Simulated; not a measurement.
A structure of WS2 on WS2 on WS2 (WS2 trigonal-prismatic (1H); facing S atop S, which symmetry holds and which is mostly a maximum against sliding) off equilibrium:

```
CELL_PARAMETERS angstrom
      3.15936     0.00000     0.00000
     -1.57968     2.73608     0.00000
      0.00000     0.00000    33.62000
ATOMIC_POSITIONS crystal
  S  0.66667 0.33333 0.26770
  W  0.33333 0.66667 0.31440
  S  0.66667 0.33333 0.36109
  S  0.66667 0.33333 0.45330
  W  0.33333 0.66667 0.50000
  S  0.66667 0.33333 0.54670
  S  0.66667 0.33333 0.63891
  W  0.33333 0.66667 0.68560
  S  0.66667 0.33333 0.73230
```

Computed with PBE+D3(BJ) (plane waves to 420 eV, PAW). Spin–orbit coupling is left out. Its k-point mesh 12×12×1, Fermi–Dirac width 0.01 eV. A dipole correction is on.

Problem. What forces act on the atoms (eV/Å, in the order given)?

Solution. 
```
atom     Fx     Fy      Fz
----  -----  -----  ------
S1    0.000  0.000  -0.123
W2    0.000  0.000  -0.001
S3    0.000  0.000  -0.258
S4    0.000  0.000   0.259
W5    0.000  0.000   0.000
S6    0.000  0.000  -0.259
S7    0.000  0.000   0.258
W8    0.000  0.000   0.001
S9    0.000  0.000   0.123
```
